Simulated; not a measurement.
Base system: PbI2 in the CdI2 type structure (space group P-3m1, No. 164).

Space group P-3m1 (No. 164); a = b = 4.5599 Å, c = 7.0539 Å, α = β = 90.00°, γ = 120.00°

| atom | site | symmetry | x | y | z |
|---|---|---|---|---|---|
| Pb | 1a | -3m. | 0.0000 | 0.0000 | 0.0000 |
| I | 2d | 3m. | 0.3333 | 0.6667 | 0.2667 |

Computed with plane-wave PAW DFT at the r2SCAN+rVV10 level (unnamed code 500 eV), scalar-relativistic without spin-orbit coupling.

Strains are applied to the cell and any free atomic positions relax.

One change was made to it. Results:

```json
[
 {"quantity": "mean gap deformation potential ΔEg/Δln V", "base": "–", "after": "+1.6 eV"},
 {"quantity": "width of the top valence band", "base": "0.92 eV", "after": "0.80 eV"},
 {"quantity": "largest internal atomic displacement", "base": "–", "after": "0.029 Å"},
 {"quantity": "electron mass", "base": "1.3 mₑ along k, 0.24 mₑ across (at A)", "after": "1.4 mₑ along k, 0.25 mₑ across (at A)"},
 {"quantity": "energy relative to the base (free energy F)", "base": "0 meV/atom", "after": "+1.1 meV/atom"}
]
```

Problem. Name the change that was made.
(A) isotropic strain +1.84 %
(B) isotropic strain +0.82 %
(C) isotropic strain −2.47 %

Solution. B, isotropic strain +0.82 %. For comparison, the electron mass in the other runs: isotropic strain −2.47 % gives 0.96 mₑ along k, 0.23 mₑ across (at A); isotropic strain +1.84 % gives 1.6 mₑ along k, 0.26 mₑ across (at A).

Spin-orbit coupling, missing from the scalar runs, can matter with I and Pb. Effective masses come from finite differences of ±0.01 Å⁻¹. Along k means along the line from Γ to the band edge. Stability against distortions was not tested.
